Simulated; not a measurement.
## Effect of tensor shear ε_xz = +1.14 % on Lu

Take Lu in the hcp (Mg type) structure (space group P6_3/mmc, No. 194; a = 3.506 Å, c = 5.482 Å; relaxed with 0.1 eV smearing) as the base. Axes: x lies along a and z along c of the hexagonal cell.

Perturbation: a pure shear with ε_xz = ε_zx = 0.0114, atoms relaxed at fixed cell.

All numbers come from PBE (PAW, no SOC). k-mesh 19×19×11 (Γ-centred); smearing 0.1 eV (Fermi–Dirac).

- Volume per atom = 29.18 Å³ (base 29.18 Å³)
- Space group = C2/c (No. 15) (base P6_3/mmc (No. 194))
- Shortest interatomic distance = 3.375 Å (base 3.407 Å)
- Energy relative to the base (free energy F) = +1.5 meV/atom
- Pressure (mean of the normal stresses, compression positive) = 0.0 GPa (base 0.0 GPa)
- Band gap = zero (base zero)
- Stress (xx, yy, zz, yz, xz, xy; compression positive) = (0.0, 0.0, 0.0, 0.0, -0.7, 0.0) GPa

Final structure:

```yaml
crystal:
  lattice:
    - [3.50616, 0.00000, 0.03997]
    - [-1.75308, 3.03643, -0.01999]
    - [0.06250, 0.00000, 5.48202]
  atoms:
    - { symbol: Lu, position: [0.66667, 0.33333, 0.75000] }
    - { symbol: Lu, position: [0.33333, 0.66667, 0.25000] }
```

Cost of the whole job for the changed cell (relaxation, final SCF and bands): roughly 4 core-minutes.

The cells carry an imposed strain or load. Whether these cells are dynamically stable was not tested.
